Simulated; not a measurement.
# 3 layers of SnSe2, started at parallel, shifted by (1/3,2/3) (SnSe2 octahedral (1T); facing atoms over hollows or bridges)

Methods: PBE+D3(BJ) (plane waves to 420 eV, PAW); PBE+D3(BJ) with spin-orbit coupling (plane waves to 420 eV, PAW). Geometries and values that name no level are of the first. Values not marked SOC have no spin–orbit coupling. Its k-point mesh 9×9×1, Fermi–Dirac width 0.01 eV. A dipole correction is on.

gap between facing atomic planes: 3.04, 3.04 Å
step of the vacuum level across the stack (top less bottom): 0.00 eV
PBE gap over the mesh and listed points off it: 0.36 eV, indirect (lowest direct gap 0.64 eV)
valence and conduction edges under the vacuum level of the lower face: 5.92 and 5.57 eV
PBE+SOC gap at the same geometry: 0.34 eV

```yaml
crystal:
  lattice:
    - [3.82388, 0.00000, 0.00000]
    - [-1.91194, 3.31158, 0.00000]
    - [0.00000, 0.00000, 33.74000]
  atoms:
    - { symbol: Se, position: [0.66667, 0.33333, 0.26772] }
    - { symbol: Sn, position: [0.00000, 0.00000, 0.31511] }
    - { symbol: Se, position: [0.33333, 0.66667, 0.36247] }
    - { symbol: Se, position: [0.00000, 0.00000, 0.45269] }
    - { symbol: Sn, position: [0.33333, 0.66667, 0.50000] }
    - { symbol: Se, position: [0.66667, 0.33333, 0.54731] }
    - { symbol: Se, position: [0.33333, 0.66667, 0.63753] }
    - { symbol: Sn, position: [0.66667, 0.33333, 0.68489] }
    - { symbol: Se, position: [0.00000, 0.00000, 0.73228] }
```
